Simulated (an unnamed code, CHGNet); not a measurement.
# Lattice parameter a of ScCl₃ (R-3, No. 148) at several levels of theory

No measured value is used here.

```
level (code)           value (Å)
---------------------  ---------
CHGNet 0.3.0               6.451
LDA (unnamed code)               6.222
PBE (unnamed code)               6.489
PBEsol (unnamed code)            6.361
PBE-D3(BJ) (unnamed code)        6.350
PBE-D4 (unnamed code)            6.361
r²SCAN+rVV10 (unnamed code)      6.347
```

ScCl₃ is layered, and a is the in-plane parameter of the hexagonal cell. CHGNet 0.3.0: the layers came apart in the relaxation (c = 28.66 Å, against 17.58 Å with r²SCAN+rVV10), so its a is that of nearly separate layers. CHGNet 0.3.0: the cell moved over 20 % in volume from its start. The unnamed code's density-functional and Hartree–Fock values are scalar-relativistic unless marked +SOC, with PAW data made under PBE.

Machine-learned potentials (CHGNet 0.3.0) are trained on DFT data: a solid inside that data is no test of them.

The unnamed code is an electronic-structure program.
